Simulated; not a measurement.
The starting structures come from a database of crystals and need not be the phases stable at ambient conditions.

 Where the default PAW files enter, the runs use the earlier of the program's two default sets.

```
CELL_PARAMETERS angstrom
      5.86747     0.00000     0.00000
     -1.95582     5.53190     0.00000
      1.95582     2.76595     4.79077
ATOMIC_POSITIONS crystal
  Zr 0.12500 0.87500 0.75000
  Zr 0.37500 0.62500 0.25000
  Zr 0.25000 0.12500 0.12500
  Zr 0.75000 0.37500 0.37500
  Zr 0.87500 0.25000 0.87500
  Zr 0.62500 0.75000 0.62500
  N  0.36968 0.36968 0.63032
  N  0.63032 0.50000 0.00000
  N  0.50000 0.00000 0.86968
  N  0.00000 0.63032 0.50000
  N  0.13032 0.50000 0.00000
  N  0.86968 0.86968 0.13032
  N  0.00000 0.13032 0.50000
  N  0.50000 0.00000 0.36968
```

Space group of this cell: I-43d. The cell is taken as given; by PBEsol its mean pressure is -5.5 GPa.

The numbers are results of PBEsol (plane waves, PAW), not measurements.

The current runs along the normal of the first two printed vectors; no spin-orbit coupling. Scaled by the factor s: the length along the current (ions clamped). The meshes follow the cell: 8×8×8 and 6×6 across at s = 0.97, 6×6×6 and 6×6 across at s = 1.00, 6×6×6 and 6×6 across at s = 1.03.

```csv
s,mean pressure (GPa),slowest mid-gap decay constant κ (1/Å)
0.97,2.9,0.129
1.00,-5.5,0.150
1.03,-12.4,?
```

Problem. Take the slope of the slowest mid-gap decay constant κ against ln s from the two given rows, extrapolate to s = 1.03, and say what the run there gives.

Solution. Slope = (0.129 − 0.150) / ln 0.97 = 0.689 1/Å. The line gives 0.150 + (0.689) × ln 1.03 = 0.170 1/Å. The run gives 0.154 1/Å, 0.016 1/Å under the line, 80 % of the predicted step.
